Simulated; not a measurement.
AlSb under load (space group Imm2), r2SCAN with spin-orbit coupling, rigid bands. Condition of this run: uniaxial stress along [110] of 2 GPa (compression positive) (the target of the relaxation). Band gap 1.15 eV, N_c = 2.74e19 cm⁻³ and N_v = 4.48e18 cm⁻³ at 300 K, conductivity masses along z (a = (-0.04, 3.06, 3.12) Å; b = (3.06, -0.04, 3.12) Å; c = (3.02, 3.02, 0.00) Å) of 0.262 mₑ (electrons) and 0.396 mₑ (holes). Take k_BT = 0.02585 eV.

Q: What built-in voltage has an abrupt junction with N_A = 1e17 and N_D = 1e18 cm⁻³, all dopants ionised?

A: V_bi = E_g/e − (k_BT/e) ln(N_c N_v/(N_A N_D)) = 1.15 − 0.02585 × 7.11 = 0.97 V, for the computed gap.

Q: A film of it is 2 nm thick, with its normal along the direction named. Estimate the confinement energies in an infinite well.

A: ħ²π²/(2m t²) = 0.376 eV·nm²/(m/mₑ × t²) gives 359 meV for electrons and 237 meV for holes, so the gap would widen to about 1.75 eV. Finite barriers and nonparabolic bands lower this, and with several valleys or bands the heaviest mass along the normal sets the lowest level, not this average.

Q: Find the intrinsic carrier density and the intrinsic Fermi level.

A: n_i = √(N_c N_v) exp(−E_g/2k_BT) = 1.11e19 × exp(−22.24) = 2.4e9 cm⁻³. The level lies (k_BT/2) ln(N_v/N_c) = -23 meV from mid-gap (positive towards the conduction band). Each 0.1 eV added to the gap lowers n_i by a factor of 6.9.

Rigid bands with the computed gap; masses take one relaxation time for all states.
